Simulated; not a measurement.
# Li2NiO2 with two functionals

Start from Li₂NiO₂ (space group P-3m1, No. 164; a = 3.136 Å, c = 5.030 Å; ferromagnetic; a cell from a computed database, its experimental status unchecked).

(Cell as relaxed with PBE.)

Levels (PAW): PBE (420 eV, scalar-relativistic without spin-orbit coupling); PBEsol+U (U_eff on d states: Ni 6.20 eV), PAW, 420 eV (no spin-orbit coupling).

Each level relaxes its own structure.

```tsv
quantity	PBE	PBEsol+U
volume per atom	8.57 Å³	___
lattice parameter a	3.136 Å	___
lattice parameter c	5.030 Å	___
band gap	1.37 eV	___
gap character	indirect, k = (0, 1/4, -0.429) in the run's primitive reciprocal basis → H–A (56 % along)	___
magnetic state	ferromagnetic	___
largest site moment	1.53 μB	___
```

Task: What does PBEsol+U give?

Result: 
- volume per atom, PBEsol+U: 8.33 Å³
- lattice parameter a, PBEsol+U: 3.094 Å
- lattice parameter c, PBEsol+U: 5.025 Å
- band gap, PBEsol+U: 3.35 eV
- gap character, PBEsol+U: indirect, A → H–A (56 % along)
- magnetic state, PBEsol+U: ferromagnetic
- largest site moment, PBEsol+U: 1.68 μB

PBE's volume per atom lies 0.233 Å³ above PBEsol+U's (2.8 %); PBE's lattice parameter a lies 0.0413 Å above PBEsol+U's (1.3 %); PBE's lattice parameter c lies 0.005 Å above PBEsol+U's (0.1 %); PBE's band gap lies 1.98 eV below PBEsol+U's; they disagree on the gap character; PBE's largest site moment lies 0.15 μB below PBEsol+U's; the two agree on the magnetic state. Neither level is exact; PBEsol+U is the comparison here, not a measurement.

No phonon test of stability was made. No Hubbard U is applied in the runs without +U and the magnetic state is the run's own (Li2NiO2 ferromagnetic); small cells can't hold the antiferromagnetic order that many such compounds have, so gaps and moments can be off. A gap here joins edges of opposite spin (a spin-flip gap). The U values are a database's picks, fitted on other projectors than the ortho-atomic ones used here.
